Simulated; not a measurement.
Structures of equal composition on the (111) surface of silicon (Si plane on top): (√3x√3)R30° In adatom at H3; (√3x√3)R30° In adatom at T4. The slabs share one bottom face, and each structure is named by its start. These are constructed structures in small cells; real faces may alloy, dewet or reconstruct in larger ones, and not all known structures of the face are among them. Slabs of about 13 Å, Fermi-Dirac smearing of 0.025 eV. Bottom of the slabs: H caps. Relaxed from the named starts with such symmetry as they have, on meshes of like density; energies extrapolated to zero smearing; spin only where a row says so; no spin-orbit coupling, no U. Brackets mark spin-polarised runs, whose order is one that fits the cell. Where a second, spin-polarised start was run, the lower counts.

Method: PBE (plane waves to 420 eV, PAW).

Problem. Order them by energy per 1x1 cell (lowest first) at the level PBE.

Solution. (√3x√3)R30° In adatom at T4 (0.000 eV), (√3x√3)R30° In adatom at H3 (0.045 eV)
